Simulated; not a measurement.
Base system: ZrSe2 in the CdI2 type structure (space group P-3m1, No. 164; a = 3.660 Å, c = 5.841 Å; layered, stacked along the Cartesian z axis; relaxed with 0.1 eV smearing).

Level of theory: PBEsol-D3(BJ), no spin-orbit coupling.

Strains are applied to the cell and any free atomic positions relax.

One change was made to it. Results:

| quantity | base | after |
|---|---|---|
| pressure (mean of the normal stresses, compression positive) | 0.0 GPa | -2.4 GPa |
| energy relative to the base (free energy F) | 0 meV/atom | +11 meV/atom |
| largest internal atomic displacement | – | 0.058 Å |

Name the change that was made.
A. isotropic strain +2.00 %
B. isotropic strain −2.00 %
C. isotropic strain +0.50 %

A, isotropic strain +2.00 %. For comparison, the energy relative to the base in the other runs: isotropic strain −2.00 % gives +13 meV/atom; isotropic strain +0.50 % gives +0.7 meV/atom.

Stability against distortions was not tested. All final runs are without spin polarisation.
